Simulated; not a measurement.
Step 1 of the relaxation of In on the Al site in fcc Al, charge 0: positions (Å) and forces (eV/Å). Level of theory: PBE, PAW (plane waves to 420 eV). 4×4×4 shifted k-points, no spin polarisation. The relaxation began from host sites. No random moves were made, so the site's symmetry is held.

```
108
Lattice="12.1259 0.0000 0.0000 0.0000 12.1259 0.0000 0.0000 0.0000 12.1259" Properties=species:S:1:pos:R:3:forces:R:3 pbc="T T T"
In     0.0000     0.0000     0.0000    0.0000    0.0000    0.0000
Al     0.0000     2.0210     2.0210    0.0000    0.3387    0.3387
Al     2.0210     0.0000     2.0210    0.3387    0.0000    0.3387
Al     2.0210     2.0210     0.0000    0.3387    0.3387    0.0000
Al     0.0000     0.0000     4.0420    0.0000    0.0000   -0.0101
Al     0.0000     2.0210     6.0629    0.0000    0.0006    0.0000
Al     2.0210     0.0000     6.0629    0.0006    0.0000    0.0000
Al     2.0210     2.0210     4.0420    0.0033    0.0033   -0.0043
Al     0.0000     0.0000     8.0839    0.0000    0.0000    0.0101
Al     0.0000     2.0210    10.1049    0.0000    0.3387   -0.3387
Al     2.0210     0.0000    10.1049    0.3387    0.0000   -0.3387
Al     2.0210     2.0210     8.0839    0.0033    0.0033    0.0043
Al     0.0000     4.0420     0.0000    0.0000   -0.0101    0.0000
Al     0.0000     6.0629     2.0210    0.0000    0.0000    0.0006
Al     2.0210     4.0420     2.0210    0.0033   -0.0043    0.0033
Al     2.0210     6.0629     0.0000    0.0006    0.0000    0.0000
Al     0.0000     4.0420     4.0420    0.0000   -0.0003   -0.0003
Al     0.0000     6.0629     6.0629    0.0000    0.0000    0.0000
Al     2.0210     4.0420     6.0629   -0.0003    0.0012    0.0000
Al     2.0210     6.0629     4.0420   -0.0003    0.0000    0.0012
Al     0.0000     4.0420     8.0839    0.0000   -0.0003    0.0003
Al     0.0000     6.0629    10.1049    0.0000    0.0000   -0.0006
Al     2.0210     4.0420    10.1049    0.0033   -0.0043   -0.0033
Al     2.0210     6.0629     8.0839   -0.0003    0.0000   -0.0012
Al     0.0000     8.0839     0.0000    0.0000    0.0101    0.0000
Al     0.0000    10.1049     2.0210    0.0000   -0.3387    0.3387
Al     2.0210     8.0839     2.0210    0.0033    0.0043    0.0033
Al     2.0210    10.1049     0.0000    0.3387   -0.3387    0.0000
Al     0.0000     8.0839     4.0420    0.0000    0.0003   -0.0003
Al     0.0000    10.1049     6.0629    0.0000   -0.0006    0.0000
Al     2.0210     8.0839     6.0629   -0.0003   -0.0012    0.0000
Al     2.0210    10.1049     4.0420    0.0033   -0.0033   -0.0043
Al     0.0000     8.0839     8.0839    0.0000    0.0003    0.0003
Al     0.0000    10.1049    10.1049    0.0000   -0.3387   -0.3387
Al     2.0210     8.0839    10.1049    0.0033    0.0043   -0.0033
Al     2.0210    10.1049     8.0839    0.0033   -0.0033    0.0043
Al     4.0420     0.0000     0.0000   -0.0101    0.0000    0.0000
Al     4.0420     2.0210     2.0210   -0.0043    0.0033    0.0033
Al     6.0629     0.0000     2.0210    0.0000    0.0000    0.0006
Al     6.0629     2.0210     0.0000    0.0000    0.0006    0.0000
Al     4.0420     0.0000     4.0420   -0.0003    0.0000   -0.0003
Al     4.0420     2.0210     6.0629    0.0012   -0.0003    0.0000
Al     6.0629     0.0000     6.0629    0.0000    0.0000    0.0000
Al     6.0629     2.0210     4.0420    0.0000   -0.0003    0.0012
Al     4.0420     0.0000     8.0839   -0.0003    0.0000    0.0003
Al     4.0420     2.0210    10.1049   -0.0043    0.0033   -0.0033
Al     6.0629     0.0000    10.1049    0.0000    0.0000   -0.0006
Al     6.0629     2.0210     8.0839    0.0000   -0.0003   -0.0012
Al     4.0420     4.0420     0.0000   -0.0003   -0.0003    0.0000
Al     4.0420     6.0629     2.0210    0.0012    0.0000   -0.0003
Al     6.0629     4.0420     2.0210    0.0000    0.0012   -0.0003
Al     6.0629     6.0629     0.0000    0.0000    0.0000    0.0000
Al     4.0420     4.0420     4.0420    0.0027    0.0027    0.0027
Al     4.0420     6.0629     6.0629    0.0103    0.0000    0.0000
Al     6.0629     4.0420     6.0629    0.0000    0.0103    0.0000
Al     6.0629     6.0629     4.0420    0.0000    0.0000    0.0103
Al     4.0420     4.0420     8.0839    0.0027    0.0027   -0.0027
Al     4.0420     6.0629    10.1049    0.0012    0.0000    0.0003
Al     6.0629     4.0420    10.1049    0.0000    0.0012    0.0003
Al     6.0629     6.0629     8.0839    0.0000    0.0000   -0.0103
Al     4.0420     8.0839     0.0000   -0.0003    0.0003    0.0000
Al     4.0420    10.1049     2.0210   -0.0043   -0.0033    0.0033
Al     6.0629     8.0839     2.0210    0.0000   -0.0012   -0.0003
Al     6.0629    10.1049     0.0000    0.0000   -0.0006    0.0000
Al     4.0420     8.0839     4.0420    0.0027   -0.0027    0.0027
Al     4.0420    10.1049     6.0629    0.0012    0.0003    0.0000
Al     6.0629     8.0839     6.0629    0.0000   -0.0103    0.0000
Al     6.0629    10.1049     4.0420    0.0000    0.0003    0.0012
Al     4.0420     8.0839     8.0839    0.0027   -0.0027   -0.0027
Al     4.0420    10.1049    10.1049   -0.0043   -0.0033   -0.0033
Al     6.0629     8.0839    10.1049    0.0000   -0.0012    0.0003
Al     6.0629    10.1049     8.0839    0.0000    0.0003   -0.0012
Al     8.0839     0.0000     0.0000    0.0101    0.0000    0.0000
Al     8.0839     2.0210     2.0210    0.0043    0.0033    0.0033
Al    10.1049     0.0000     2.0210   -0.3387    0.0000    0.3387
Al    10.1049     2.0210     0.0000   -0.3387    0.3387    0.0000
Al     8.0839     0.0000     4.0420    0.0003    0.0000   -0.0003
Al     8.0839     2.0210     6.0629   -0.0012   -0.0003    0.0000
Al    10.1049     0.0000     6.0629   -0.0006    0.0000    0.0000
Al    10.1049     2.0210     4.0420   -0.0033    0.0033   -0.0043
Al     8.0839     0.0000     8.0839    0.0003    0.0000    0.0003
Al     8.0839     2.0210    10.1049    0.0043    0.0033   -0.0033
Al    10.1049     0.0000    10.1049   -0.3387    0.0000   -0.3387
Al    10.1049     2.0210     8.0839   -0.0033    0.0033    0.0043
Al     8.0839     4.0420     0.0000    0.0003   -0.0003    0.0000
Al     8.0839     6.0629     2.0210   -0.0012    0.0000   -0.0003
Al    10.1049     4.0420     2.0210   -0.0033   -0.0043    0.0033
Al    10.1049     6.0629     0.0000   -0.0006    0.0000    0.0000
Al     8.0839     4.0420     4.0420   -0.0027    0.0027    0.0027
Al     8.0839     6.0629     6.0629   -0.0103    0.0000    0.0000
Al    10.1049     4.0420     6.0629    0.0003    0.0012    0.0000
Al    10.1049     6.0629     4.0420    0.0003    0.0000    0.0012
Al     8.0839     4.0420     8.0839   -0.0027    0.0027   -0.0027
Al     8.0839     6.0629    10.1049   -0.0012    0.0000    0.0003
Al    10.1049     4.0420    10.1049   -0.0033   -0.0043   -0.0033
Al    10.1049     6.0629     8.0839    0.0003    0.0000   -0.0012
Al     8.0839     8.0839     0.0000    0.0003    0.0003    0.0000
Al     8.0839    10.1049     2.0210    0.0043   -0.0033    0.0033
Al    10.1049     8.0839     2.0210   -0.0033    0.0043    0.0033
Al    10.1049    10.1049     0.0000   -0.3387   -0.3387    0.0000
Al     8.0839     8.0839     4.0420   -0.0027   -0.0027    0.0027
Al     8.0839    10.1049     6.0629   -0.0012    0.0003    0.0000
Al    10.1049     8.0839     6.0629    0.0003   -0.0012    0.0000
Al    10.1049    10.1049     4.0420   -0.0033   -0.0033   -0.0043
Al     8.0839     8.0839     8.0839   -0.0027   -0.0027   -0.0027
Al     8.0839    10.1049    10.1049    0.0043   -0.0033   -0.0033
Al    10.1049     8.0839    10.1049   -0.0033    0.0043   -0.0033
Al    10.1049    10.1049     8.0839   -0.0033   -0.0033    0.0043
```

The cell's energy here lies 0.22 eV above the relaxed end, reached after 4 steps.
